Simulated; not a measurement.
# Pressure series in SnTe

Take SnTe in the rock salt structure (space group Fm-3m, No. 225; a = 6.409 Å) as the base.

Cell and atoms are relaxed at each pressure.

All numbers come from PBE (PAW, without spin-orbit coupling).

```json
[
 {"case": "base", "band gap": "0.05 eV", "lattice parameter a": "6.409 Å"},
 {"case": "pressure −2 GPa", "band gap": "0.20 eV", "lattice parameter a": "6.530 Å"},
 {"case": "pressure −1 GPa", "band gap": "0.12 eV", "lattice parameter a": "6.466 Å"},
 {"case": "pressure 15 GPa", "band gap": "zero", "lattice parameter a": "5.946 Å"},
 {"case": "pressure 30 GPa", "band gap": "zero", "lattice parameter a": "5.709 Å"},
 {"case": "pressure 50 GPa", "band gap": "zero", "lattice parameter a": "5.507 Å"},
 {"case": "pressure 75 GPa", "band gap": "zero", "lattice parameter a": "5.335 Å"},
 {"case": "pressure 100 GPa", "band gap": "zero", "lattice parameter a": "5.212 Å"}
]
```

Spin-orbit coupling, missing from the scalar runs, can matter with Te. Load acts through the strain it causes; cell and atoms are relaxed under it. No phonon test of stability was made. No other phases were tried under pressure. The final runs are not spin-polarised. The zero or small gap of SnTe can change with the level of theory.
